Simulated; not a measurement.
Faces of bulk 2H WS2 in 1x1 cells, as slabs relaxed from ideal cuts; for each face the lowest of the symmetric, stoichiometric cuts that were computed. The slabs shown were started without magnetic moments, so magnetic states of the faces that cut W–S bonds may lie lower. Real faces may reconstruct in larger cells. No spin-orbit coupling, no Hubbard U.

Method: PBE with D3(BJ) dispersion (plane waves to 420 eV, PAW).

```json
[
 {"face": "(0001)", "cell area (Å²)": "8.62", "outermost plane spacing of the ideal cut (Å)": "1.57", "γ unrelaxed (J/m²)": "0.29", "γ relaxed (J/m²)": "0.29", "ionisation potential, top face (eV)": "–"},
 {"face": "(10-10)", "cell area (Å²)": "38.29", "outermost plane spacing of the ideal cut (Å)": "0.91", "γ unrelaxed (J/m²)": "2.41", "γ relaxed (J/m²)": "[?]", "ionisation potential, top face (eV)": "[?]"},
 {"face": "(10-11)", "cell area (Å²)": "39.25", "outermost plane spacing of the ideal cut (Å)": "0.54", "γ unrelaxed (J/m²)": "2.39", "γ relaxed (J/m²)": "2.28", "ionisation potential, top face (eV)": "4.67"},
 {"face": "(11-20)", "cell area (Å²)": "66.33", "outermost plane spacing of the ideal cut (Å)": "1.58", "γ unrelaxed (J/m²)": "2.66", "γ relaxed (J/m²)": "[?]", "ionisation potential, top face (eV)": "4.48"},
 {"face": "(11-21)", "cell area (Å²)": "66.88", "outermost plane spacing of the ideal cut (Å)": "0.20", "γ unrelaxed (J/m²)": "2.64", "γ relaxed (J/m²)": "2.39", "ionisation potential, top face (eV)": "4.47"}
]
```

**Question.** Some entries are withheld; supply them.

**Answer.** 
- (10-10), γ relaxed (J/m²): 2.30
- (10-10), ionisation potential, top face (eV): 5.04
- (11-20), γ relaxed (J/m²): 2.41
